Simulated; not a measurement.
La₂O₃ under load (space group P-3m1), PBEsol with spin-orbit coupling, rigid bands. Condition of this run: hydrostatic pressure -2 GPa with spin-orbit coupling (the target of the relaxation). Band gap 3.76 eV, N_c = 2.34e20 cm⁻³ and N_v = 7.97e20 cm⁻³ at 300 K, conductivity masses along y (a = (3.92, 0.00, 0.00) Å; b = (-1.96, 3.39, 0.00) Å; c = (0.00, 0.00, 6.11) Å) of 2.39 mₑ (electrons) and 3.86 mₑ (holes). Take k_BT = 0.02585 eV.

What thermal injection velocity √(2k_BT/πm) limits a ballistic channel along the direction named?

3.48e6 cm/s for electrons and 2.74e6 cm/s for holes, a ratio of √(m_h/m_e) = 1.27, for dilute carriers.

A film of it is 5 nm thick, with its normal along the direction named. Estimate the confinement energies in an infinite well.

ħ²π²/(2m t²) = 0.376 eV·nm²/(m/mₑ × t²) gives 6.29 meV for electrons and 3.90 meV for holes, so the gap would widen to about 3.77 eV. Finite barriers and nonparabolic bands lower this, and with several valleys or bands the heaviest mass along the normal sets the lowest level, not this average.

Find the intrinsic carrier density and the intrinsic Fermi level.

n_i = √(N_c N_v) exp(−E_g/2k_BT) = 4.32e20 × exp(−72.72) = 1.1e-11 cm⁻³. The level lies (k_BT/2) ln(N_v/N_c) = 16 meV from mid-gap (positive towards the conduction band). Each 0.1 eV added to the gap lowers n_i by a factor of 6.9.

Rigid bands with the computed gap; masses take one relaxation time for all states.
